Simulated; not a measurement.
A 32-atom cell of (Al,In)As started in the zinc blende structure, site fractions Al 0.500, In 0.500, short-range order -0.08 in the first shell of the mixed sites (0 is random, a negative value favours unlike neighbours), space group P1 at the end. The mixed sublattice has 16 sites.

The mixing enthalpy is taken against the end members in the zinc blende type, relaxed in the same cell and mesh.

Method: PBE (plane waves to 420 eV, PAW). No spin–orbit coupling; PBE gaps are too small against experiment. Its k-point mesh 3×3×3, Fermi–Dirac width 0.01 eV.

```tsv
cell	energy at zero smearing (eV)
AlAs	-86313.852
InAs	-167271.493
AlInAs2	-126792.251
```

Task: Work out the mixing enthalpy per mixed site and the interaction parameter Ω of a regular solution.

Result: With x = 8/16 of the second end member, ΔH = [-126792.251 − 8/16 × (-86313.852) − 8/16 × (-167271.493)] / 16 = 26 meV against the separate end members. Ω = ΔH / x(1 − x) = 105 meV, which puts the top of the miscibility gap of this model at Ω / 2k = 610 K.
